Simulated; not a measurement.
AlSb under load (space group F-43m), PBEsol with spin-orbit coupling, rigid bands run with an electronic-structure code. Condition of this run: hydrostatic pressure -2 GPa (the target of the relaxation). Band gap 0.96 eV, N_c = 2.98e19 cm⁻³ and N_v = 1.26e19 cm⁻³ at 300 K, conductivity masses of 0.228 mₑ (electrons) and 0.409 mₑ (holes). Take k_BT = 0.02585 eV.

Problem. A film of it is 5 nm thick. Estimate the confinement energies in an infinite well.

Solution. ħ²π²/(2m t²) = 0.376 eV·nm²/(m/mₑ × t²) gives 66.0 meV for electrons and 36.8 meV for holes, so the gap would widen to about 1.06 eV. Finite barriers and nonparabolic bands lower this, and with several valleys or bands the heaviest mass along the normal sets the lowest level, not this average.

Problem. Find the intrinsic carrier density and the intrinsic Fermi level.

Solution. n_i = √(N_c N_v) exp(−E_g/2k_BT) = 1.94e19 × exp(−18.57) = 1.7e11 cm⁻³. The level lies (k_BT/2) ln(N_v/N_c) = -11 meV from mid-gap (positive towards the conduction band). Each 0.1 eV added to the gap lowers n_i by a factor of 6.9.

Problem. What thermal injection velocity √(2k_BT/πm) limits a ballistic channel?

Solution. 1.13e7 cm/s for electrons and 8.41e6 cm/s for holes, a ratio of √(m_h/m_e) = 1.34, for dilute carriers.

Rigid bands with the computed gap; masses take one relaxation time for all states.
